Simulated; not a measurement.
For spinel MgAl2O4, PBE-D4 (plane waves, PAW) gives:

* **lattice constant a**: 8.112 Å
* **cohesive energy**: 6.17 eV/atom

Problem. What does HSE06 (PAW) give for the same quantities?

Solution. 
- lattice constant a: 8.077 Å (decreases by 0.4 %)
- cohesive energy: 5.86 eV/atom (shrinks by 0.31 eV/atom)

For comparison: lattice constant a 8.074 Å (measured, 0 K, fit to 77–300 K taken to 0 K; as tabulated in Grimes and Al-Ajaj (1992), doi:10.1088/0953-8984/4/30/004).

Changes are worked out from the printed values.

Unless a cell is named, each level is at its own relaxed cell (PBE-D4 9.53, HSE06 9.41 Å³/atom).

The program's density-functional and Hartree–Fock values are scalar-relativistic unless marked +SOC, with PAW data made under PBE.
